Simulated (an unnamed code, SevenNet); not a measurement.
## PbI2 (R-3m, No. 166, layered, 6 atoms in the primitive cell, a and c given for the hexagonal cell; start mp-569595): properties by level of theory

| level (code) | equilibrium lattice constant a (Å) | lattice parameter c (Å) |
|---|---|---|
| SevenNet-0 | 4.678 | 47.741 |
| SevenNet-l3i5 | 4.679 | 47.378 |
| PBE (unnamed code) | 4.674 | 47.081 |
| r²SCAN+rVV10 (unnamed code) | 4.560 | 42.460 |

Caveats: PBE lacks the dispersion that binds the layers, and the SevenNet potentials are trained on PBE and PBE+U data, so c at these levels rests on a very weak pull between layers; the relaxation could not lower the start's symmetry, so the cell can be a saddle point above a distorted one (SevenNet-0, SevenNet-l3i5, PBE). The unnamed code's density-functional and Hartree–Fock values are scalar-relativistic unless marked +SOC, with PAW data made under PBE.

Static lattice: no zero-point or thermal effects.

A start named mp-… is a Materials Project structure, which need not be a measured phase.

The unnamed code is an electronic-structure program.
